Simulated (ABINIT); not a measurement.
## ABINIT run on CaAs2Ru2 (I4/mmm, 5 atoms in the cell): self-consistent single point

Method: PBEsol, norm-conserving pseudopotentials (PseudoDojo nc-sr-04 PBEsol standard) (plane waves; ABINIT).

The input file:

```
# Ca(AsRu)2, PseudoDojo nc-sr-04 PBEsol standard
pp_dirpath "./"
pseudos "Ca.upf, As.upf, Ru.upf"
acell 3*1.0
rprim
        -3.9786104855    3.9786104855    9.9038391904
         3.9786104855   -3.9786104855    9.9038391904
         3.9786104855    3.9786104855   -9.9038391904
natom 5
ntypat 3
znucl 20 33 44
typat 1 2 2 3 3
xred
         0.0000000000    0.0000000000    0.0000000000
         0.3659400000    0.3659400000    0.0000000000
         0.6340600000    0.6340600000    0.0000000000
         0.2500000000    0.7500000000    0.5000000000
         0.7500000000    0.2500000000    0.5000000000
ecut 1143 eV
occopt 3
tsmear 0.1 eV
nband 46
kptopt 1
ngkpt 6 6 6
nshiftk 1
shiftk 0 0 0
nstep 100
toldfe 1.0e-09
prtwf 0
prtden 0
```

Log, with long lists cut:

```
 Symmetries : space group I4/m m m (#139); Bravais tI (body-center tetrag.)

 -outvars: echo values of preprocessed input variables --------
            acell      1.0000000000E+00  1.0000000000E+00  1.0000000000E+00 Bohr
             ecut      4.20044789E+01 Hartree
              ixc     -116133
         kptrlatt        6    0    0      0    6    0      0    0    6
          kptrlen      4.77433258E+01
            natom           5
            nband          46
            ngfft          72      72      72
             nkpt          30
            nstep         100
             nsym          16
           ntypat           3
           occopt           3
            rprim     -3.9786104855E+00  3.9786104855E+00  9.9038391904E+00
                       3.9786104855E+00 -3.9786104855E+00  9.9038391904E+00
                       3.9786104855E+00  3.9786104855E+00 -9.9038391904E+00
          spgroup         139
           toldfe      1.00000000E-09 Hartree
           tsmear      3.67493254E-03 Hartree
            typat      1  2  2  3  3
             xred      0.0000000000E+00  0.0000000000E+00  0.0000000000E+00
                       3.6594000000E-01  3.6594000000E-01  0.0000000000E+00
                       6.3406000000E-01  6.3406000000E-01  0.0000000000E+00
                       2.5000000000E-01  7.5000000000E-01  5.0000000000E-01
                       7.5000000000E-01  2.5000000000E-01  5.0000000000E-01
            znucl       20.00000   33.00000   44.00000

== DATASET  1 ==================================================================

 Real(R)+Recip(G) space primitive vectors, cartesian coordinates (Bohr,Bohr^-1):
 R(1)= -3.9786105  3.9786105  9.9038392  G(1)=  0.0000000  0.1256720  0.0504855
 R(2)=  3.9786105 -3.9786105  9.9038392  G(2)=  0.1256720  0.0000000  0.0504855
 R(3)=  3.9786105  3.9786105 -9.9038392  G(3)=  0.1256720  0.1256720  0.0000000
 Unit cell volume ucvol=  6.2708501E+02 bohr^3
 Angles (23,13,12)=  1.39112168E+02  1.39112168E+02  5.92038593E+01 degrees

 getcut: wavevector=  0.0000  0.0000  0.0000  ngfft=  72  72  72
         ecut(hartree)=     42.004   => boxcut(ratio)=   2.16679

12 -116133 2 -1 1746                          pspcod,pspxc,lmax,lloc,mmax
     nproj     2     2     2

12 -116133 2 -1 1342                          pspcod,pspxc,lmax,lloc,mmax
     nproj     2     2     2

12 -116133 2 -1 1584                          pspcod,pspxc,lmax,lloc,mmax
     nproj     2     2     2

   7.95825606E+03                                ecore*ucvol(ha*bohr**3)

_setup2: Arith. and geom. avg. npw (full set) are    8153.745    8153.737

--- !BeginCycle
solver: {iscf: 7, nstep: 100, nline: 4, wfoptalg: 0, }
tolerances: {toldfe: 1.00E-09, }
...

     iter   Etot(hartree)      deltaE(h)  residm     vres2
 ETOT  1  -450.46195383838    -4.505E+02 1.353E+00 6.525E+03
 ETOT  2  -450.82423746809    -3.623E-01 6.771E-02 4.139E+04
 ETOT  3  -452.60963403285    -1.785E+00 2.449E-02 2.223E+03
 ETOT  4  -452.63797300843    -2.834E-02 1.917E-02 1.281E+03
 ETOT  5  -452.67098867607    -3.302E-02 1.659E-02 1.236E+02
 ETOT  6  -452.67541772196    -4.429E-03 1.948E-02 2.223E+01
 ETOT  7  -452.67606381980    -6.461E-04 1.138E-02 1.770E-01
 ETOT  8  -452.67606740066    -3.581E-06 6.716E-03 9.687E-02
 ETOT  9  -452.67607061307    -3.212E-06 7.349E-03 7.183E-03
 ETOT 10  -452.67607083826    -2.252E-07 3.295E-03 1.890E-05
 ETOT 11  -452.67607083909    -8.267E-10 1.887E-03 6.167E-06
 ETOT 12  -452.67607083930    -2.129E-10 2.301E-03 5.306E-08

 At SCF step   12, etot is converged :
  for the second time, diff in etot=  2.129E-10 < toldfe=  1.000E-09

 Cartesian components of stress tensor (hartree/bohr^3)
  sigma(1 1)=  1.81347002E-04  sigma(3 2)=  0.00000000E+00
  sigma(2 2)=  1.81347002E-04  sigma(3 1)=  0.00000000E+00
  sigma(3 3)=  1.56093476E-04  sigma(2 1)=  0.00000000E+00

 ----iterations are completed or convergence reached----

 reduced coordinates (array xred) for    5 atoms
       0.000000000000      0.000000000000      0.000000000000
       0.365940000000      0.365940000000      0.000000000000
       0.634060000000      0.634060000000      0.000000000000
       0.250000000000      0.750000000000      0.500000000000
       0.750000000000      0.250000000000      0.500000000000
 cartesian forces (eV/Angstrom) at end:
    1     -0.00000000000000    -0.00000000000000     0.00000000000000
    2      0.00000000000000     0.00000000000000    -0.15953834129232
    3      0.00000000000000     0.00000000000000     0.15953834129232
    4     -0.00000000000000    -0.00000000000000    -0.00000000000000
    5     -0.00000000000000    -0.00000000000000     0.00000000000000
 frms,max,avg= 5.8255166E-02 1.5953834E-01   0.000E+00  0.000E+00  0.000E+00 e/A
 length scales=  1.000000000000  1.000000000000  1.000000000000 bohr
              =  0.529177208590  0.529177208590  0.529177208590 angstroms
 Fermi (or HOMO) energy (hartree) =   0.35607   Average Vxc (hartree)=  -0.43404
 Eigenvalues (hartree) for nkpt=  30  k points:
 kpt#   1, nband= 46, wtk=  0.00463, kpt=  0.0000  0.0000  0.0000 (reduced coord)
  -2.30209   -2.30085   -1.20854   -1.20854   -1.20132   -1.20132   -1.19800   -1.19638
  -1.15247   -0.97233   -0.97182   -0.97182   -0.97132   -0.97132   -0.97105   -0.97030
  -0.97001   -0.96977   -0.96967   -0.45833   -0.45833   -0.45570   -0.12370   -0.05202
   0.12217    0.17834    0.17834    0.20885    0.21255    0.24458    0.24458    0.31401
   0.31503    0.34049    0.34413    0.34413    0.38791    0.38941    0.42591    0.44105
   0.44105    0.48589    0.50199    0.53959    0.54675    0.55618
      occupation numbers for kpt#   1
   2.00000    2.00000    2.00000    2.00000    2.00000    2.00000    2.00000    2.00000
   2.00000    2.00000    2.00000    2.00000    2.00000    2.00000    2.00000    2.00000
   2.00000    2.00000    2.00000    2.00000    2.00000    2.00000    2.00000    2.00000
   2.00000    2.00000    2.00000    2.00000    2.00000    2.00000    2.00000    1.99998
   1.99997    1.97159    1.92528    1.92528    0.00035    0.00023    0.00000    0.00000
   0.00000    0.00000    0.00000    0.00000    0.00000    0.00000
 prteigrs : prtvol=0 or 1, do not print more k-points.

--- !EnergyTerms
comment             : Components of total free energy in Hartree
kinetic             :  2.31545971089989E+02
hartree             :  1.20523826665671E+02
xc                  : -8.84023477520877E+01
Ewald energy        : -2.80987783739240E+02
psp_core            :  1.26908728071308E+01
local_psp           : -3.61633671932034E+02
non_local_psp       : -8.64109411198481E+01
internal            : -4.52674073980418E+02
'-kT*entropy'       : -1.99685888422549E-03
total_energy        : -4.52676070839302E+02
total_energy_eV     : -1.23179423278448E+04
band_energy         : -4.25428820455734E+01
...

-Cartesian components of stress tensor (GPa)         [Pressure= -5.0878E+00 GPa]
- sigma(1 1)=  5.33541211E+00  sigma(3 2)=  0.00000000E+00
- sigma(2 2)=  5.33541211E+00  sigma(3 1)=  0.00000000E+00
- sigma(3 3)=  4.59242785E+00  sigma(2 1)=  0.00000000E+00

 Calculation completed.
```

The run converged in 12 iterations.

The starting cell comes from a database of computed structures (which also holds hypothetical and non-ambient phases and stackings), without a prior relaxation at this level. Its lattice was rescaled by a random factor within 2.5 % of one. Spin polarisation is off. With a pressure of about -5 GPa the cell is away from its equilibrium volume at this level.

Cost on one core of a shared machine: roughly 10 min.
